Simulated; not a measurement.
Take HgO in the zinc blende structure (space group F-43m, No. 216; a = 5.196 Å; a hypothetical phase, not in the database extracts checked) as the base. Axes: x, y, z lie along the cube axes.

All numbers come from PBEsol (plane waves to 420 eV, PAW, no spin-orbit coupling).

Strains are applied to the cell and any free atomic positions relax.

One change was made to it. Results:

| quantity | base | after |
|---|---|---|
| pressure (mean of the normal stresses, compression positive) | 0.0 GPa | 0.8 GPa |
| shortest interatomic distance | 2.250 Å | 2.244 Å |
| energy relative to the base (free energy F) | 0 meV/atom | +0.3 meV/atom |

**Question.** What was done to the base?
A. isotropic strain −3.51 %
B. uniaxial strain ε_yy = +1.15 %
C. isotropic strain −2.96 %
D. strain tensor (xx, yy, zz, yz, xz, xy) = (−1.56, +1.44, −0.84, +0.60, −0.37, +1.41) %
E. uniaxial strain ε_yy = −0.82 %

**Answer.** E, uniaxial strain ε_yy = −0.82 %. For comparison, the shortest interatomic distance in the other runs: isotropic strain −3.51 % gives 2.171 Å; isotropic strain −2.96 % gives 2.183 Å; strain tensor (xx, yy, zz, yz, xz, xy) = (−1.56, +1.44, −0.84, +0.60, −0.37, +1.41) % gives 2.210 Å; uniaxial strain ε_yy = +1.15 % gives 2.259 Å.

The run with the general strain tensor ends slightly lower in energy than the base, so this zinc blende cell is not a minimum: it is unstable against shear and is held by its symmetry. All final runs are without spin polarisation.

The program is a quantum-chemistry and plane-wave code.
